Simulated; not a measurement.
## Defect calculation: Si interstitial in an ordered model of ordered Si6Ge2 alloy

Computed with PBE, PAW (plane waves to 420 eV). Cell: 64 sites, 2×2×2 repeats of a cell of 8 atoms; final energies on a 2×2×2 shifted mesh. Site at the start: void with 2Ge2Si nearest. Energies of charged states are corrected for periodic images (point charge plus alignment at distant sites). Dielectric constants: PBE linear response of the host. Host gap at this level: 0.38 eV. Finite-size and sampling errors can reach tenths of an eV here. PBE underestimates the host's gap, which shifts levels and can delocalise carriers. Spin–orbit coupling is left out. Each state is the lowest found from its start.

The name describes the start; the neighbours show where the atoms ended.

Charges with a result: +2, +1, 0, −1. Others weren't obtained, and one of them could lie lower, also by skipping a charge.

```csv
charge,moment (μB),largest move off a lattice site (Å),neighbours of the last Si atom of the defect at the end (Å),image correction with alignment (eV)
+2,not spin-polarised,0.16,"Si 2.50, Si 2.50, Ge 2.54, Ge 2.54",0.77
+1,1.0,0.22,"Si 2.45, Si 2.45, Ge 2.49, Si 2.56, Si 2.56, Si 2.58, Ge 2.81",0.27
0,not spin-polarised,0.26,"Si 2.40, Si 2.40, Si 2.44, Si 2.44, Si 2.45, Ge 2.47, Ge 3.12",0.00
−1†,quenched,0.26,"Si 2.40, Si 2.40, Si 2.42, Si 2.46, Si 2.46, Ge 2.49, Ge 3.08",-0.05
```

† Not settled in this cell, so no level is given: charge −1: a level filled in part, carriers not clearly localised, level within 0.1 eV of a band edge or past it.

Starting moments that weren't kept: charge −1 began with 1 μB and ended with 0.0.

Not the lowest form: the same atoms on another site or from another start ended lower, by 0.16 eV at charge +2. The levels below are those of this configuration alone.

Transition levels above the valence-band maximum: ε(+2/+1) = 0.19 eV; ε(+1/0) = 0.20 eV.

Flagged in the runs: a host whose relaxation on this sampling wasn't shown to rest, a strain field that reaches the edge of the cell.
